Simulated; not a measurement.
Band offset of MgTe/CdTe (110) on MgTe by the potential line-up, from a (110) superlattice of 8 layers of MgTe and 10 of CdTe (both in the zinc blende type), in-plane lattice that of MgTe; the cell holds Mg8Te18Cd10 (MgTe held in this type, which need not be the stable form). Offsets are the edge of CdTe less that of MgTe.

Methods: PBE (plane waves to 420 eV, PAW); HSE06 (plane waves to 420 eV, PAW). Geometries and values that name no level are of the first. Scalar-relativistic, without spin–orbit coupling; with elements this heavy it can move edges by tenths of an eV. Its k-point mesh 5×4×1, Fermi–Dirac width 0.01 eV. HSE06 ran on meshes of its own (4×3×4); its edges and gaps are taken over the mesh and over extra points off it, mostly where PBE has its edges.

| quantity (eV) | MgTe | CdTe |
|---|---|---|
| valence edge over the bulk's mean potential (HSE06) | -0.962 | -0.483 |
| conduction edge over the same (HSE06) | 2.208 | 0.936 |

In the superlattice the mean electrostatic potential energy in CdTe lies +0.242 eV against that in MgTe (PBE).

### Question
Work out the offsets and the type of alignment.

### Answer
Valence: -0.483 − (-0.962) + (+0.242) = +0.721 eV. Conduction: 0.936 − (2.208) + (+0.242) = -1.030 eV. The junction is type I (straddling).
